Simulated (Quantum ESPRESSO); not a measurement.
**Converging the plane-wave cutoff: KHgF3 (Cmm2, 5 atoms in the cell)**

```
KHgF3
1.0
    3.19236    -3.19847     0.00000
    3.19236     3.19847     0.00000
    0.00000     0.00000     4.51082
K Hg F
1 1 3
Direct
  0.00000   0.00000   0.51108
  0.50000   0.50000   0.00000
  0.00000   0.50000   0.00000
  0.50000   0.00000   0.00000
  0.50000   0.50000   0.50000
```

Method of the run: LDA (PZ), GBRV 1.5 ultrasoft (LDA) pseudopotentials (plane waves; Quantum ESPRESSO).

Base settings: ecutwfc = 40 Ry; ecutrho = 200 Ry; occupations = fixed; potentials = {K: k_lda_v1.4.uspp.F.UPF, Hg: hg_lda_v1.uspp.F.UPF, F: f_lda_v1.4.uspp.F.UPF}; K_POINTS = automatic 2 2 2 0 0 0; nbnd = 25; conv_thr = 1e-10 Ry; mixing_beta = 0.4.

Moved along: ecutrho.

The second cell is the first with its lattice scaled by 0.98.

The mesh stays at the base's, so the ladder's end is converged at best in this setting alone.

Only quantities that move along the ladder and can be compared are tabulated; the gap is left out on so coarse a mesh.

The count of work is k-points × plane waves × bands × iterations; it is no time. Core times come from one kind of shared machine, to one figure; runs under 30 s give none.

The starting cell comes from a database of computed structures (which also holds hypothetical and non-ambient phases and stackings), without a prior relaxation at this level. Its lattice was rescaled by up to half a per cent. One atom was moved a little off its site on purpose. In the base run, with a pressure of about -4 GPa the cell is away from its equilibrium volume at this level.

Steps (ecutwfc): 14 Ry; 16 Ry; 18 Ry; 20 Ry; 22 Ry; 24 Ry; 28 Ry; 32 Ry; 36 Ry; 40 Ry; 44 Ry; 48 Ry; 54 Ry; 60 Ry; 70 Ry; 80 Ry; 96 Ry.

### Question
What is the coarsest ecutwfc that holds the forces within 0.02 eV/Å of the last step, with all finer ones?

### Answer
22 Ry, at 0.095 of the last step's count of work; the step before is off by 0.037 eV/Å.

### Question
What is the state of the free energy at the end of the ladder?

### Answer
Still drifting one way, by 1.7 meV/atom over the last two steps, so the last step is no safe reference.

### Question
What is the coarsest ecutwfc that holds the pressure within 0.1 GPa of the last step, with all finer ones?

### Answer
48 Ry, at 0.35 of the last step's count of work and about 0.4 of the last step's time; the step before is off by 0.18 GPa.

| ecutwfc | free energy less the last step's (meV/atom) | energy of the compressed cell less the first (meV/atom) | pressure (GPa) | largest difference of a force vector from the last step's (eV/Å) | count of work / last | core time / last (rough) |
|---|---|---|---|---|---|---|
| 14 Ry | 13919.49 | -219.02 | -317.48 | 0.102 | 0.044 | – |
| 16 Ry | 7849.38 | 245.30 | -202.62 | 0.046 | 0.055 | – |
| 18 Ry | 4733.30 | 20.65 | -135.33 | 0.013 | 0.066 | – |
| 20 Ry | 2788.69 | -51.13 | -88.72 | 0.037 | 0.090 | – |
| 22 Ry | 1596.83 | -30.99 | -56.97 | 0.006 | 0.095 | – |
| 24 Ry | 986.48 | -16.53 | -39.24 | 0.010 | 0.098 | – |
| 28 Ry | 326.97 | -2.66 | -17.49 | 0.002 | 0.14 | – |
| 32 Ry | 111.08 | -5.21 | -8.80 | 0.003 | 0.17 | – |
| 36 Ry | 38.37 | -9.34 | -5.27 | 0.000 | 0.20 | – |
| 40 Ry | 13.67 | -8.60 | -3.80 | 0.000 | 0.25 | – |
| 44 Ry | 7.09 | -8.48 | -3.28 | 0.000 | 0.29 | – |
| 48 Ry | 5.62 | -8.46 | -3.13 | 0.000 | 0.35 | 0.4 |
| 54 Ry | 4.76 | -8.51 | -3.15 | 0.000 | 0.39 | 0.4 |
| 60 Ry | 3.44 | -8.51 | -3.17 | 0.000 | 0.43 | 0.5 |
| 70 Ry | 1.73 | -8.49 | -3.14 | 0.000 | 0.57 | 0.7 |
| 80 Ry | 0.71 | -8.50 | -3.13 | 0.000 | 0.71 | 0.7 |
| 96 Ry | 0.00 | -8.48 | -3.10 | 0.000 | 1.0 | 1 |

The energy difference between the two cells stays within 1 meV/atom of the last step's from 36 Ry on, the total only from 80 Ry on: much of the error is common to both cells and cancels.

At the lowest cutoff the pressure lies 314 GPa under the last step's, the usual sign of Pulay stress in an incomplete plane-wave basis.
